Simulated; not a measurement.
Most stable of the computed structures of the (111) surface of germanium (Ge plane on top) against the chemical potentials. Δμ(H) counts from half an H2 molecule at 0 K. Candidates: H on every top atom; full Ge adlayer on top sites; 2x1 π-bonded chains, buckling started the other way; ideal Ge-terminated 1x1; 2x2 Ge vacancy; 2x1 π-bonded chains, buckling started one way; 2x2 Ge adatom at T1; (√3x√3)R30° Ge adatom at H3; 2x2 Ge adatom at H3; 2x2 Ge adatom at T4; Ge trimer, 2x2; 2x2 cell from a buckled start. Reservoirs: Ge: germanium. These are constructed structures in small cells; real faces may alloy, dewet or reconstruct in larger ones, and not all known structures of the face are among them. Slabs of about 13 Å, Fermi-Dirac smearing of 0.025 eV. Bottom of the slabs: H caps. Relaxed from the named starts with such symmetry as they have, on meshes of like density; energies extrapolated to zero smearing; some runs, such as the adatom at T1, were started spin-polarised; no spin-orbit coupling, no U.

Method: PBE (plane waves to 420 eV, PAW).

```json
[
 {"Δμ(H) (eV)": "-2.0", "lowest structure": "2x2 Ge adatom at T4"},
 {"Δμ(H) (eV)": "-1.5", "lowest structure": "2x2 Ge adatom at T4"},
 {"Δμ(H) (eV)": "-1.0", "lowest structure": "2x2 Ge adatom at T4"},
 {"Δμ(H) (eV)": "-0.5", "lowest structure": "?"},
 {"Δμ(H) (eV)": "0.0", "lowest structure": "H on every top atom"}
]
```

Task: One entry is withheld; supply it.

Result: 
- -0.5, lowest structure: H on every top atom
